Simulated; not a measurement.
MgO2H2 (P-3m1, No. 164) was calculated with rVV10 (PAW).

Run with plane-wave cutoff 520 eV, 12×12×8 k mesh (along the axes of the cell as run), Fermi–Dirac smearing 0.01 eV, scalar-relativistic PAW data made under PBE.

Shape and atoms are relaxed at each volume.

Pressure at four volumes; x = ln(V/8.183 Å³). One pressure is withheld.

```csv
V (Å³/atom),x,P (GPa)
7.856,-0.0408,2.33
8.183,0.0000,0.00
8.347,0.0198,-0.89
8.510,0.0392,?
```

Question: Pass a parabola P(x) through the three rows shown, estimate the bulk modulus and its pressure derivative near zero pressure, and predict the withheld pressure.

Answer: Slopes between the rows: (0.00 − (2.33))/(0.0000 − (-0.0408)) = -57.11 and (-0.89 − (0.00))/(0.0198 − (0.0000)) = -44.95 GPa. Their difference over the span 0.0606 is c = 12.16/0.0606 = 200.7 GPa, so P(x) = 2.33 + (-57.11)(x − (-0.0408)) + 200.7 (x − (-0.0408))(x − (0.0000)). At the middle row B = −dP/dx = −[-57.11 + 200.7 × 0.0408] = 48.9 GPa, and B′ = dB/dP = 2c/B = 8.2. At x = 0.0392 the parabola gives -1.61 GPa; the run gives -1.60 GPa. The Birch–Murnaghan fit to the energies at all volumes has B0 = 48.5 GPa and B′ = 8.3.

Note: the bulk modulus comes from volumes at which shape and atoms were relaxed.

The program is a code for electronic structure.
